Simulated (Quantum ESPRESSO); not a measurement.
Quantum ESPRESSO run on a sheet of Te2Pt (3 atoms in the cell): self-consistent single point.

Method: PBEsol, GBRV 1.5 ultrasoft (PBESOL) pseudopotentials (plane waves; Quantum ESPRESSO).

```
Te2Pt
1.0
    4.01356     0.00000     0.00000
   -2.00678     3.47585     0.00000
    0.00000     0.00000    17.26327
Pt Te
1 2
Cartesian
  0.00000   0.00000   8.63164
  0.00000   2.31723  10.26327
  2.00678   1.15862   7.00000
```

Reference input (self-consistent single point, DFT, PBE, plane waves, GBRV 1.5 ultrasoft (PBE) pseudopotentials): ecutwfc = 40 Ry; ecutrho = 320 Ry; occupations = smearing; smearing = fd; degauss = 0.0073499 Ry; potentials = {Pt: pt_pbe_v1.4.uspp.F.UPF, Te: te_pbe_v1.uspp.F.UPF}; K_POINTS = automatic 8 8 1 0 0 0; conv_thr = 1e-10 Ry; mixing_beta = 0.3. This run's input differs from it in these lines:

```diff
@@ -22,4 +22,4 @@
 ATOMIC_SPECIES
-Pt   195.0840  pt_pbe_v1.4.uspp.F.UPF
-Te   127.6000  te_pbe_v1.uspp.F.UPF
+Pt   195.0840  pt_pbesol_v1.4.uspp.F.UPF
+Te   127.6000  te_pbesol_v1.uspp.F.UPF
 ATOMIC_POSITIONS {angstrom}
```

Log, with long lists cut:

```
     Self-consistent Calculation

     iteration #  1     ecut=    40.00 Ry     beta= 0.30

     negative rho (up, down):  1.813E-01 0.000E+00

     total energy              =    -262.90357811 Ry
     estimated scf accuracy    <       1.95734131 Ry

     iteration #  2     ecut=    40.00 Ry     beta= 0.30

     negative rho (up, down):  1.819E-01 0.000E+00

     total energy              =    -263.33372417 Ry
     estimated scf accuracy    <       0.97624168 Ry

     iteration #  3     ecut=    40.00 Ry     beta= 0.30

     negative rho (up, down):  1.798E-01 0.000E+00

     total energy              =    -263.42594471 Ry
     estimated scf accuracy    <       0.03610424 Ry

   [... 12 blocks of this kind left out ...]

     iteration # 16     ecut=    40.00 Ry     beta= 0.30

     negative rho (up, down):  1.782E-01 0.000E+00

     total energy              =    -263.43280672 Ry
     estimated scf accuracy    <          1.7E-10 Ry

     iteration # 17     ecut=    40.00 Ry     beta= 0.30

     negative rho (up, down):  1.782E-01 0.000E+00
     End of self-consistent calculation

     the Fermi energy is     0.0625 ev

!    total energy              =    -263.43280672 Ry
     estimated scf accuracy    <          2.8E-11 Ry
     smearing contrib. (-TS)   =      -0.00285512 Ry
     internal energy E=F+TS    =    -263.42995161 Ry

     convergence has been achieved in  17 iterations

     negative rho (up, down):  1.782E-01 0.000E+00

     Forces acting on atoms (cartesian axes, Ry/au):

     atom    1 type  1   force =    -0.00000000    0.00000000    0.00000000
     atom    2 type  2   force =    -0.00000000   -0.00000000   -0.08267351
     atom    3 type  2   force =     0.00000000    0.00000000    0.08267351

     Total force =     0.116918     Total SCF correction =     0.000008

     negative rho (up, down):  1.782E-01 0.000E+00
          total   stress  (Ry/bohr**3)                   (kbar)     P=      -39.34
  -0.00024194  -0.00000000  -0.00000000          -35.59       -0.00       -0.00
  -0.00000000  -0.00024194  -0.00000000           -0.00      -35.59       -0.00
  -0.00000000  -0.00000000  -0.00031843           -0.00       -0.00      -46.84

   JOB DONE.
```

The run converged in 17 iterations. Against the reference run the largest force goes from 1.731 to 2.126 eV/Å.

The starting cell was generated: these elements placed on a structure prototype, without a prior relaxation; it need not be a known phase or ordering of this composition. Spin polarisation is off. Forces in this geometry exceed 1 eV/Å.

Cost on one core of a shared machine: roughly 2 min.
